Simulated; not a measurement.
A structure of GaS on GaS (facing S atop S, which symmetry holds and which is mostly a maximum against sliding) off equilibrium:

```
CELL_PARAMETERS angstrom
      3.59134     0.00000     0.00000
     -1.79567     3.11019     0.00000
      0.00000     0.00000    30.58000
ATOMIC_POSITIONS crystal
  S  0.66667 0.33333 0.29431
  Ga 0.33333 0.66667 0.32995
  Ga 0.33333 0.66667 0.41040
  S  0.66667 0.33333 0.44604
  S  0.66667 0.33333 0.55396
  Ga 0.00000 0.00000 0.58960
  Ga 0.00000 0.00000 0.67005
  S  0.66667 0.33333 0.70569
```

These are PBE+D3(BJ) (plane waves to 420 eV, PAW) values and carry that method's errors. No spin–orbit coupling. Its k-point mesh 9×9×1, Fermi–Dirac width 0.01 eV. A dipole correction is on.

Q: What forces act on the atoms (eV/Å, in the order given)?

A: 
| atom | Fx | Fy | Fz |
|---|---|---|---|
| S1 | 0.000 | 0.000 | -0.017 |
| Ga2 | 0.000 | 0.000 | 0.086 |
| Ga3 | 0.000 | 0.000 | -0.114 |
| S4 | 0.000 | 0.000 | -0.178 |
| S5 | 0.000 | 0.000 | 0.178 |
| Ga6 | 0.000 | 0.000 | 0.114 |
| Ga7 | 0.000 | 0.000 | -0.086 |
| S8 | 0.000 | 0.000 | 0.017 |
